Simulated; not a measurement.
Cell and atoms of molten alumina (Al$_{32}$O$_{48}$): The frame is taken from the liquid, at a set temperature of 3000 K (mean kinetic temperature of the stretch 2914 K), run with the CHGNet potential and a short-range wall. O atoms were pushed apart under 1.9 Å during the dynamics, to hinder bonds among them. The volume is set by the preparation, not predicted. It is a model cell: composition and starting density were chosen by hand, and all elements were melted together. The stretch lasted under a few ps.

```yaml
crystal:
  lattice:
    - [9.61979, 0.00000, 0.00000]
    - [0.00000, 9.61979, 0.00000]
    - [0.00000, 0.00000, 9.61979]
  atoms:
    - { symbol: Al, position: [0.36895, 0.39848, 0.55620] }
    - { symbol: Al, position: [0.79004, 0.49326, 0.52929] }
    - { symbol: Al, position: [0.83760, 0.22849, 0.99096] }
    - { symbol: Al, position: [0.07597, 0.11526, 0.31559] }
    - { symbol: Al, position: [0.27379, 0.62577, 0.80782] }
    - { symbol: Al, position: [0.75250, 0.97194, 0.82396] }
    - { symbol: Al, position: [0.03513, 0.52979, 0.91678] }
    - { symbol: Al, position: [0.58481, 0.71603, 0.67616] }
    - { symbol: Al, position: [0.11727, 0.08282, 0.83234] }
    - { symbol: Al, position: [0.72423, 0.11745, 0.54001] }
    - { symbol: Al, position: [0.41484, 0.64323, 0.39314] }
    - { symbol: Al, position: [0.54652, 0.66436, 0.06935] }
    - { symbol: Al, position: [0.86506, 0.60830, 0.18388] }
    - { symbol: Al, position: [0.34889, 0.13965, 0.54712] }
    - { symbol: Al, position: [0.55643, 0.39708, 0.06058] }
    - { symbol: Al, position: [0.02993, 0.81727, 0.74530] }
    - { symbol: Al, position: [0.77837, 0.53070, 0.84114] }
    - { symbol: Al, position: [0.36728, 0.36017, 0.27912] }
    - { symbol: Al, position: [0.81350, 0.97830, 0.16982] }
    - { symbol: Al, position: [0.04369, 0.28618, 0.57976] }
    - { symbol: Al, position: [0.22767, 0.32839, 0.03892] }
    - { symbol: Al, position: [0.36725, 0.85602, 0.17753] }
    - { symbol: Al, position: [0.12279, 0.60323, 0.21050] }
    - { symbol: Al, position: [0.22148, 0.86402, 0.54317] }
    - { symbol: Al, position: [0.86601, 0.31400, 0.29737] }
    - { symbol: Al, position: [0.39122, 0.11429, 0.02866] }
    - { symbol: Al, position: [0.57564, 0.19385, 0.80060] }
    - { symbol: Al, position: [0.55539, 0.14850, 0.32624] }
    - { symbol: Al, position: [0.57719, 0.88671, 0.40661] }
    - { symbol: Al, position: [0.34863, 0.90075, 0.82720] }
    - { symbol: Al, position: [0.10696, 0.58651, 0.49197] }
    - { symbol: Al, position: [0.90704, 0.79602, 0.40093] }
    - { symbol: O, position: [0.11591, 0.25725, 0.89940] }
    - { symbol: O, position: [0.53651, 0.26964, 0.18654] }
    - { symbol: O, position: [0.96872, 0.96902, 0.82464] }
    - { symbol: O, position: [0.00377, 0.65962, 0.31688] }
    - { symbol: O, position: [0.91824, 0.65083, 0.78981] }
    - { symbol: O, position: [0.49142, 0.47597, 0.39721] }
    - { symbol: O, position: [0.23248, 0.71655, 0.12176] }
    - { symbol: O, position: [0.99342, 0.51597, 0.09323] }
    - { symbol: O, position: [0.74731, 0.66049, 0.46866] }
    - { symbol: O, position: [0.93961, 0.17278, 0.65032] }
    - { symbol: O, position: [0.78017, 0.45399, 0.22540] }
    - { symbol: O, position: [0.47964, 0.04529, 0.85584] }
    - { symbol: O, position: [0.49526, 0.77518, 0.29017] }
    - { symbol: O, position: [0.43722, 0.51810, 0.12753] }
    - { symbol: O, position: [0.97634, 0.47080, 0.55384] }
    - { symbol: O, position: [0.78375, 0.28440, 0.45980] }
    - { symbol: O, position: [0.20625, 0.24529, 0.61100] }
    - { symbol: O, position: [0.66576, 0.78504, 0.84340] }
    - { symbol: O, position: [0.71068, 0.04127, 0.34840] }
    - { symbol: O, position: [0.21969, 0.06127, 0.42790] }
    - { symbol: O, position: [0.46312, 0.30091, 0.67925] }
    - { symbol: O, position: [0.22937, 0.50564, 0.33334] }
    - { symbol: O, position: [0.68973, 0.51816, 0.68873] }
    - { symbol: O, position: [0.27506, 0.49849, 0.65860] }
    - { symbol: O, position: [0.80975, 0.80246, 0.20029] }
    - { symbol: O, position: [0.95048, 0.98772, 0.30901] }
    - { symbol: O, position: [0.40718, 0.06316, 0.21009] }
    - { symbol: O, position: [0.72678, 0.14099, 0.73072] }
    - { symbol: O, position: [0.65212, 0.28654, 0.96095] }
    - { symbol: O, position: [0.45083, 0.68487, 0.82038] }
    - { symbol: O, position: [0.40075, 0.30262, 0.96226] }
    - { symbol: O, position: [0.19305, 0.82149, 0.78211] }
    - { symbol: O, position: [0.87854, 0.38375, 0.89135] }
    - { symbol: O, position: [0.23739, 0.02155, 0.94415] }
    - { symbol: O, position: [0.30749, 0.98953, 0.66880] }
    - { symbol: O, position: [0.52410, 0.06197, 0.50714] }
    - { symbol: O, position: [0.75618, 0.92064, 0.59111] }
    - { symbol: O, position: [0.27110, 0.72364, 0.44759] }
    - { symbol: O, position: [0.36301, 0.24861, 0.41437] }
    - { symbol: O, position: [0.88159, 0.19043, 0.17113] }
    - { symbol: O, position: [0.03527, 0.28932, 0.37687] }
    - { symbol: O, position: [0.47452, 0.84681, 0.00986] }
    - { symbol: O, position: [0.66343, 0.53948, 0.00994] }
    - { symbol: O, position: [0.16306, 0.27050, 0.19716] }
    - { symbol: O, position: [0.04368, 0.77561, 0.55708] }
    - { symbol: O, position: [0.22028, 0.51399, 0.93722] }
    - { symbol: O, position: [0.72937, 0.04931, 0.01089] }
    - { symbol: O, position: [0.49470, 0.77541, 0.53643] }
```

The numbers are results of PBE, scalar-relativistic without spin-orbit coupling (plane waves to 420 eV, PAW), not measurements. Sampling: the zone centre alone; Fermi-Dirac width 0.1 eV; no spin polarisation.

Task: What static pressure (without the ions' kinetic part) does the frame have on this sampling and cutoff?

Result: -2.8 kbar

Task: What forces act on the atoms?

Result: 
```csv
atom,Fx,Fy,Fz
Al1,2.29,-3.13,-0.15
Al2,-1.14,-0.67,0.46
Al3,-2.24,0.98,-0.17
Al4,2.29,2.63,0.81
Al5,3.56,-1.54,-1.47
Al6,-0.48,-2.00,-0.73
Al7,-1.56,-2.96,-1.17
Al8,2.65,-0.69,3.70
Al9,-1.80,4.16,-1.34
Al10,2.95,-1.75,2.36
Al11,2.09,-1.68,0.35
Al12,-2.22,2.23,-2.52
Al13,-3.37,0.16,0.82
Al14,-1.64,-2.13,3.41
Al15,-0.38,-1.65,-0.85
Al16,-7.36,-1.66,-0.43
Al17,-1.90,0.02,1.23
Al18,0.34,2.28,-0.89
Al19,0.01,3.44,0.82
Al20,-1.01,1.39,-2.67
Al21,-1.33,0.09,-4.74
Al22,-0.71,0.40,-3.10
Al23,5.62,-1.38,-2.93
Al24,0.62,4.10,-0.55
Al25,0.72,0.20,1.19
Al26,1.48,-0.34,-2.34
Al27,-3.44,3.35,1.18
Al28,-2.54,0.96,-1.29
Al29,2.48,0.95,4.62
Al30,4.41,2.26,2.82
Al31,1.82,-0.31,-0.37
Al32,-2.66,1.81,1.41
O33,-0.51,-0.51,1.18
O34,-0.72,-0.01,3.63
O35,-0.75,-1.05,0.45
O36,-2.33,0.85,2.66
O37,3.61,-0.01,2.40
O38,-1.89,0.59,1.95
O39,0.51,2.57,1.59
O40,1.83,2.43,0.58
O41,2.21,1.23,-1.48
O42,0.39,-1.95,0.36
O43,0.24,0.99,1.36
O44,0.46,0.87,0.84
O45,-0.13,0.07,-2.83
O46,-0.21,1.02,1.00
O47,0.55,0.97,0.39
O48,-2.92,0.91,0.54
O49,2.54,0.51,0.96
O50,2.69,1.74,-1.93
O51,-2.29,-1.33,-2.55
O52,-1.93,-4.96,-0.46
O53,1.64,-2.12,-0.43
O54,-0.55,0.11,0.39
O55,-0.92,0.60,-1.42
O56,-3.22,5.33,0.65
O57,-0.11,-3.67,0.01
O58,0.92,-3.03,0.28
O59,-0.04,-3.50,-0.60
O60,-1.10,-1.27,0.52
O61,1.58,-1.72,-2.78
O62,-3.22,0.00,-2.08
O63,-1.89,-1.57,2.21
O64,2.13,-5.45,0.67
O65,1.77,2.35,-0.24
O66,2.22,-1.30,2.09
O67,-0.87,-0.56,-2.13
O68,0.39,0.32,-1.89
O69,0.03,0.33,-1.34
O70,-3.63,0.35,0.60
O71,2.59,2.94,-1.54
O72,0.07,-1.08,-2.37
O73,-1.94,-1.02,2.19
O74,-1.65,-1.56,4.07
O75,2.03,2.60,-1.44
O76,4.00,-0.32,-2.25
O77,0.14,0.47,0.04
O78,-2.37,0.23,0.08
O79,3.10,-1.69,-0.76
O80,0.01,-0.23,-0.59
```
(forces in eV/Å)
